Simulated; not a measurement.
A 97-atom cell of Mg on the Al site + 1 H in wurtzite AlN, charge 0, off equilibrium (a step of a relaxation). Computed with PBE, PAW (plane waves to 420 eV). 2×2×2 shifted k-points, no spin polarisation. The relaxation began from host sites, with small random moves. Other starts of this defect can end lower.

```
97
Lattice="9.391 0.000 0.000 0.000 10.844 0.000 0.000 0.000 10.036" Properties=species:S:1:pos:R:3 pbc="T T T"
Mg     0.005     1.845     5.051
Al     0.029     3.580     2.535
Al     1.557     0.954     2.527
Al     1.568     4.577     5.017
N      0.055     1.828     1.911
N     -0.021     3.600     4.464
N      1.624     0.894     4.404
N      1.561     4.517     1.893
Al     0.009     1.808    10.023
Al    -0.048     3.582     7.529
Al     1.509     0.887     7.526
Al     1.570     4.522    10.029
N     -0.005     1.864     6.937
N      0.003     3.620     9.434
N      1.558     0.904     9.422
N      1.538     4.571     6.927
Al     0.003     7.226     4.997
Al     0.007     9.039     2.500
Al     1.559     6.331     2.492
Al     1.540     9.982     5.038
N     -0.008     7.226     1.899
N     -0.007     8.984     4.382
N      1.559     6.332     4.413
N      1.557     9.942     1.899
Al    -0.004     7.232    10.030
Al    -0.006     9.039     7.519
Al     1.562     6.330     7.520
Al     1.569     9.947    10.025
N      0.008     7.226     6.915
N      0.009     9.038     9.427
N      1.567     6.322     9.436
N      1.625     9.939     6.922
Al     3.073     1.802     5.022
Al     3.130     3.623     2.497
Al     4.694     0.901     2.504
Al     4.694     4.518     5.013
N      3.123     1.810     1.905
N      3.116     3.668     4.387
N      4.687     0.906     4.408
N      4.688     4.523     1.901
Al     3.123     1.812    10.021
Al     3.123     3.615     7.519
Al     4.698     0.905     7.505
Al     4.701     4.511    10.026
N      3.157     1.855     6.944
N      3.132     3.606     9.430
N      4.703     0.900     9.426
N      4.692     4.519     6.911
Al     3.130     7.233     5.013
Al     3.132     9.030     2.502
Al     4.691     6.321     2.502
Al     4.693     9.947     5.009
N      3.137     7.233     1.905
N      3.124     9.035     4.416
N      4.703     6.324     4.414
N      4.697     9.938     1.892
Al     3.125     7.236    10.024
Al     3.127     9.044     7.515
Al     4.693     6.332     7.507
Al     4.693     9.938    10.031
N      3.134     7.223     6.914
N      3.137     9.042     9.430
N      4.691     6.326     9.420
N      4.691     9.947     6.920
Al     6.305     1.847     4.999
Al     6.263     3.620     2.489
Al     7.855     0.906     2.547
Al     7.795     4.497     4.957
N      6.258     1.807     1.909
N      6.214     3.620     4.447
N      7.780     0.937     4.430
N      7.818     4.514     1.899
Al     6.268     1.804    10.027
Al     6.252     3.618     7.511
Al     7.797     0.891     7.462
Al     7.833     4.513    10.022
N      6.297     1.788     6.875
N      6.265     3.609     9.434
N      7.834     0.905     9.431
N      7.770     4.533     6.902
Al     6.266     7.236     5.005
Al     6.255     9.031     2.491
Al     7.832     6.319     2.495
Al     7.806     9.975     5.049
N      6.269     7.229     1.900
N      6.264     9.035     4.418
N      7.824     6.333     4.413
N      7.822     9.932     1.899
Al     6.257     7.231    10.031
Al     6.252     9.038     7.516
Al     7.825     6.325     7.504
Al     7.825     9.948    10.026
N      6.267     7.229     6.912
N      6.261     9.045     9.430
N      7.832     6.325     9.421
N      7.779     9.977     6.910
H     -0.033     4.583     4.141
```

Task: Which atoms (counted from 1) feel the largest forces, and how much energy is released by the end of this relaxation?

Result: 
```csv
atom,Fx,Fy,Fz,size (eV/Å)
Al68,-3.08,0.74,2.41,3.98
N6,0.34,3.50,-1.78,3.95
Al4,2.71,-0.51,1.70,3.24
Al2,-0.29,-0.44,-2.90,2.95
N13,-0.14,-1.17,2.14,2.45
Mg1,0.26,-2.34,-0.37,2.38
```
Relaxation lowers the energy by 2.44 eV.
